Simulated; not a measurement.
The parent structure is CaMn2P2 (space group P-3m1, No. 164; a = 3.727 Å, c = 6.685 Å; ferromagnetic; a cell from a computed database, its experimental status unchecked).

Method: DFT with PBEsol, PAW potentials and a 420 eV plane-wave cutoff, spin-orbit coupling left out.

For the base:

- Pressure: 0.0 GPa
- Largest site moment: 1.59 μB
- Band gap: zero

The change: an isotropic linear strain of +4.13 %; the atoms relax in the strained cell.

### Question
Predict the new pressure, energy relative to the base, largest site moment, largest internal atomic displacement and band gap.

### Answer
The pressure (mean of the normal stresses, compression positive) goes from zero to -9.1 GPa; the energy grows by 67 meV/atom; the largest site moment goes up by 0.38 μB, from 1.59 μB to 1.97 μB; the largest internal atomic displacement comes out as 0.046 Å; the band gap is still zero.

The magnetic state is the one reached from the starting moments; the real material's order can differ, and small cells can't hold many antiferromagnetic ones. Stability against distortions was not tested.
